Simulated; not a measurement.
Start from As in the A7 type structure (space group R-3m, No. 166; layered).

As is modelled in the trigonal space group R-3m, hexagonal axes (No. 166), Pearson symbol hR2. Conventional cell: a = 3.7611 Å, b = 3.7611 Å, c = 10.7335 Å, α = 90.00°, β = 90.00°, γ = 120.00°. As on 6c has 3 As at 2.517 Å (trigonal pyramidal). (Neighbours: up to the widest gap in distance over summed covalent radii, below 1.35, at either atom.)
(The calculation used a cell of 2 atoms; values per cell refer to that cell.)

All numbers come from r2SCAN+rVV10 (plane waves to 500 eV, PAW, scalar-relativistic without spin-orbit coupling).

Before the change:

Band gap: zero
Shortest interatomic distance: 2.517 Å

The change: the layers are restacked (two layers a cell, second shifted by a/√3 one way, start P-3m1; a/√3 is a third of the long diagonal of a hexagonal layer's cell, and shifts in brackets are in units of the in-plane vectors) and relaxed.

Starting cell:

```xyz
4
Lattice="-1.8805 -3.2572 0.0000 -1.8805 3.2572 0.0000 0.0000 0.0000 -7.1557" Properties=species:S:1:pos:R:3 pbc="T T T"
As    -1.8805    -1.0857     0.0000
As     0.0000     0.0000    -5.8820
As     0.0000     0.0000    -3.5778
As    -1.8805     1.0857    -2.3042
```

How does this affect the band gap?

The band gap goes from zero to 0.33 eV. The layers move far apart on relaxing (c of the two-layer cell grows from 7.16 to 10.01 Å), so this is not the effect of stacking at fixed spacing.

How does this affect the gap character?

The gap character (in this cell's own zone, which can be folded) amounts to indirect, k = (0.022, 0.022, 0), close to Γ on the line to K → k = (0, 1/3, 0.200) in the run's primitive reciprocal basis.

What does the calculation give for the energy relative to the base after the change?

The energy grows by 0.03 eV/atom (to 0.01 eV only: unlike meshes or grids).

How does this affect the shortest interatomic distance?

The shortest interatomic distance drops by 0.0396 Å to 2.478 Å.

No phonon test of stability was made. Labels are those of the standard path for the cell's own space group.

The program is a first-principles code.
